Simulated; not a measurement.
**By hand: formation energy of SnGe3 (P-4m2) from the elements**

This concerns the formation energy of SnGe3 (P-4m2) from the elements. Reaction: Sn (white tin) + 3 Ge (diamond) → SnGe3 (P-4m2). The sign is products less reactants. The value is per atom of the solid.

SnGe3 (P-4m2), 4 atoms in the cell; this is a structure built by hand that this text hasn't matched to a measured one. Conventional cell: a = b = 4.236 Å, c = 6.007 Å, α = β = γ = 90.00°.

The program with PAW potentials; structures come from PBE relaxations, nuclei static, no net charge. The program runs with its default PAW set. Other levels take these structures. The lattices are those relaxed with PBE, so at other levels the solids can be strained, which adds to the spread. Neither level's energies include a dispersion term. Spin-orbit coupling is left out.

Total energies of the cells in eV, at zero smearing width. They compare only within one column; the weights balance every element.

| cell | atoms | weight | PBE | LDA |
|---|---|---|---|---|
| SnGe3 (P-4m2) | 4 | +2 | -18908.99328 | -18526.38667 |
| Sn (white tin) | 2 | −1 | -12048.34329 | -11759.00644 |
| Ge (diamond) | 2 | −3 | -8589.96473 | -8431.38740 |

PBE: 2 × (-18908.99328) − (-12048.34329) − 3 × (-8589.96473) = 0.251 eV; dividing by 8 atoms gives 0.03 eV/atom.

LDA: 2 × (-18526.38667) − (-11759.00644) − 3 × (-8431.38740) = 0.395 eV; dividing by 8 atoms gives 0.05 eV/atom.

What follows from the PBE value: A formula unit of SnGe3 has 4 atoms, so it forms with 0.0314 × 4 ≈ 0.13 eV.
